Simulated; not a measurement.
System: BeF₂ (P3₁21, No. 152). Method: r²SCAN (plane waves, PAW).

Numerical settings: plane-wave cutoff 500 eV, 12×12×8 k mesh (along the axes of the cell as run), Fermi–Dirac smearing 0.05 eV, scalar-relativistic PAW data made under PBE.

Computed at the level's own relaxed cell.

Problem. What does this level give for the equilibrium volume per atom, lattice parameter a, c axis length and band gap?

Solution. 
- equilibrium volume per atom = 10.83 Å³/atom
- lattice parameter a = 4.680 Å
- c axis length = 5.138 Å
- band gap = 9.43 eV (on the SCF k mesh)

Static lattice: no zero-point or thermal effects.

The program is a first-principles code.
